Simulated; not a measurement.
Base system: HgS in the zinc blende structure (space group F-43m, No. 216; a = 5.8119 Å). Axes: x, y, z lie along the cube axes.

Level of theory: LDA, PAW, 420 eV (scalar-relativistic without spin-orbit coupling).

Base values:

* **Pressure**: 0.0 GPa
* **Shortest interatomic distance**: 2.517 Å

Now apply this change: biaxial strain +0.83 %, plane normal [111], relaxed out of plane (Cartesian); in-plane vectors clamped, the third vector and the atoms free.

**Question.** What does the calculation give for the pressure after the change?

**Answer.** The pressure (mean of the normal stresses, compression positive) goes from zero to -0.6 GPa.

**Question.** What happens to the valley order?

**Answer.** The valley order (the lowest conduction-band minima on the path, energy above the VBM, named in the base's zone) is Γ 0.01 eV; L along [111] 1.28 eV.

**Question.** Estimate the effect on the energy relative to the base.

**Answer.** The energy increases by 1.1 meV/atom.

**Question.** How does this affect the shortest interatomic distance?

**Answer.** The shortest interatomic distance grows by 0.006 Å, from 2.517 Å to 2.523 Å.

Spin-orbit coupling, missing from the scalar runs, can matter with Hg. Stability against distortions was not tested. All final runs are without spin polarisation. At this level the base has no gap: its filled and empty bands touch at Γ. The 0.01 eV at Γ after the strain is less than the smearing width (0.05 eV), so it is no sign of a usable gap.
